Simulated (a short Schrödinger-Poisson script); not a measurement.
System: MOS inversion layer, ZrO2 on p-type Si(100), at 300 K.

From the gate side: 11.8 nm ZrO2; 1200 nm Si, acceptors 1.2e17 cm⁻³.

The device is made up for the run: typed textbook-type constants, with dimensions and the other settings drawn at random. ZrO2: permittivity 25, conduction-band edge (eV) 1.45, gap (eV) 5.7, electron mass (mₑ) 0.3. Si: permittivity 11.7, conduction-band edge (eV) 0, gap (eV) 1.124, Nv at 300 K (cm⁻³) 3.1e19.

Channel valleys (confinement mass, in-plane density-of-states mass, number): Δ2 0.916, 0.19, 2; Δ4 0.19, 0.417, 4. At the gate the conduction-band edge of layer 1 lies 2.02 eV − eVg above the Fermi level of the channel; the field vanishes at the back. Gaps are held at their typed values at every temperature. Mesh 0.03 nm at interfaces.

Solved with a short Schrödinger-Poisson script written for these runs: 1D Poisson equation in equilibrium, electrons quantum, Hartree (BenDaniel-Duke, 12 states a valley, the channel's in-plane mass for all, wave functions ending at the dielectric), parabolic valleys, classical holes, full ionisation, no traps, pinning or gate leakage.

```csv
Vg (V),electrons (cm⁻²),C (μF/cm²),Δ2 E0 (meV from the Fermi level),Δ4 E0 (meV from the Fermi level)
0.5,2.23e9,0.117,218.1,254.3
0.55,1.24e10,0.165,173.0,210.0
0.6,5.99e10,0.354,131.6,169.7
0.65,1.99e11,0.675,99.4,139.2
0.7,4.40e11,0.929,77.3,119.5
0.75,7.49e11,1.09,61.8,106.6
0.8,1.10e12,1.18,50.1,97.6
0.85,1.48e12,1.25,40.7,90.9
0.9,1.87e12,1.30,32.8,85.6
0.95,2.28e12,1.34,25.9,81.4
1,2.70e12,1.37,19.9,77.8
1.05,3.13e12,1.39,14.4,74.8
1.1,3.57e12,1.41,9.4,72.1
1.15,4.02e12,1.43,4.8,69.8
1.2,4.46e12,1.45,0.5,67.7
1.25,4.92e12,1.46,-3.6,65.8
1.3,5.37e12,1.47,-7.5,64.0
1.35,5.83e12,1.48,-11.2,62.4
1.4,6.30e12,1.49,-14.7,60.9
```

Gate voltages with under 1e9 electrons/cm² are left out.

Problem. At Vg = 1.4 V the lowest Δ2 subband lies at -14.7 meV from the Fermi level. How many electrons does it hold, and what share of all?

Solution. The two-dimensional density of states is g m/(πħ²) = 1.59e11 cm⁻² meV⁻¹ (both spins), kT = 25.9 meV, so n = D kT ln(1 + exp(−E/kT)) = 4.18e12 cm⁻², 0.66 of the 6.30e12 cm⁻² in all.

Problem. Compare the slope of the sheet density between 1.3 and 1.4 V with the geometric capacitance of the layers between gate and channel.

Solution. q Δn/ΔV = 1.49 μF/cm²; ε0/Σ(t/ε) = 1.88 μF/cm². The ratio is 0.79: the channel acts as a further capacitance in series.
